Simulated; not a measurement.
# Effect of biaxial strain +1.11 %, plane normal [110], relaxed out of plane on CdTe

Start from CdTe in the zinc blende structure (space group F-43m, No. 216; a = 6.619 Å). Axes: x, y, z lie along the cube axes.

Perturbation: biaxial strain +1.11 %, plane normal [110], relaxed out of plane (Cartesian); in-plane vectors clamped, the third vector and the atoms free.

Computed with PBE/PAW, no spin-orbit coupling, earlier PAW set. k-mesh 9×9×9 (Γ-centred); smearing 0.05 eV (Fermi–Dirac).

| quantity | base | changed | shift |
|---|---|---|---|
| volume per atom | 36.24 Å³ | 36.71 Å³ | +0.47 Å³ |
| space group | F-43m (No. 216) | Imm2 (No. 44) | – |
| shortest interatomic distance | 286.6 pm | 287.3 pm | +0.7 pm |
| energy relative to the base (free energy F) | 0 meV/atom | +1.6 meV/atom | +1.6 meV/atom |
| pressure (mean of the normal stresses, compression positive) | 0.0 kbar | -4.4 kbar | -4.4 kbar |
| band gap | 0.58 eV | 0.49 eV | -0.096 eV |
| gap character | direct at Γ | direct at Γ | – |
| valence-band top at Γ (three highest levels, from the VBM) | 0.00, 0.00, 0.00 eV | 0.00, -0.08, -0.09 eV | – |
| out-of-plane strain | – | -0.91 % | – |
| ratio −ε⊥/ε∥ | – | 0.82 | – |
| mean in-plane stress (compression positive) | – | -0.7 GPa | – |

Final structure (turned so that z lies along the plane normal):

```
CELL_PARAMETERS angstrom
      0.00000     0.00000    -4.63756
     -2.36600     3.34603    -2.31878
      2.36600     3.34603    -2.31878
ATOMIC_POSITIONS crystal
  Cd 0.99821 0.00179 0.00179
  Te 0.75179 0.74821 0.74821
```

A biaxial case was relaxed in a doubled cell and then solved in the primitive one. Spin-orbit coupling, missing from the scalar runs, can matter with Te. No phonon test of stability was made. Labels are those of the standard path for the cell's own space group.
